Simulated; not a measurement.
**How the band gap of V2O5 (P2₁/m, No. 11, 14 atoms in the cell; start mp-510568) moves with the method**

No measured value is used here.

| level (code) | value (eV) | cell (Å³/atom) |
|---|---|---|
| LDA | 1.44 (indirect) | 11.64 |
| PBEsol | 1.49 (indirect) | 11.64 |
| r²SCAN | 1.80 (indirect) | 11.64 |
| r²SCAN-D4 | 1.82 | 11.29 |
| r²SCAN+rVV10 | 1.80 | 11.13 |

Computed values are for a static lattice.  r²SCAN-D4, r²SCAN+rVV10: the gap is read on the k mesh or supercell of the run alone and can be too large. r²SCAN-D4, r²SCAN+rVV10: the relaxation could not lower the start's symmetry, so the cell can be a saddle point above a distorted one. Values are at the PBE-D3(BJ) cell; r²SCAN-D4 at the level's own relaxed cell; r²SCAN+rVV10 at the level's own relaxed cell. Cutoffs and k meshes differ between the levels. The program's density-functional and Hartree–Fock values are scalar-relativistic unless marked +SOC, with PAW data made under PBE.

A start named mp-… is a Materials Project structure, which need not be a measured phase.

The program is a first-principles code.
